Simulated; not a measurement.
Band offset of ZnS/CdS (10-10) on ZnS by the potential line-up, from a (10-10) superlattice of 7 layers of ZnS and 3 of CdS (both in the wurtzite type), in-plane lattice that of ZnS; the cell holds Zn14S20Cd6 (ZnS held in this type, which need not be the stable form). Offsets are the edge of CdS less that of ZnS.

Methods: PBE (plane waves to 420 eV, PAW); HSE06 (plane waves to 420 eV, PAW). Geometries and values that name no level are of the first. Spin–orbit coupling is left out; PBE gaps are too small against experiment. Its k-point mesh 6×4×1, Fermi–Dirac width 0.01 eV. HSE06 ran on meshes of its own (5×3×3); its edges and gaps are taken over the mesh and over extra points off it, mostly where PBE has its edges.

| quantity (eV) | ZnS | CdS |
|---|---|---|
| valence edge over the bulk's mean potential (HSE06) | 1.475 | 1.160 |
| conduction edge over the same (HSE06) | 4.767 | 3.052 |

In the superlattice the mean electrostatic potential energy in CdS lies +0.744 eV against that in ZnS (PBE).

**Question.** Work out the offsets and the type of alignment.

**Answer.** Valence: 1.160 − (1.475) + (+0.744) = +0.43 eV. Conduction: 3.052 − (4.767) + (+0.744) = -0.97 eV. The junction is type I (straddling).
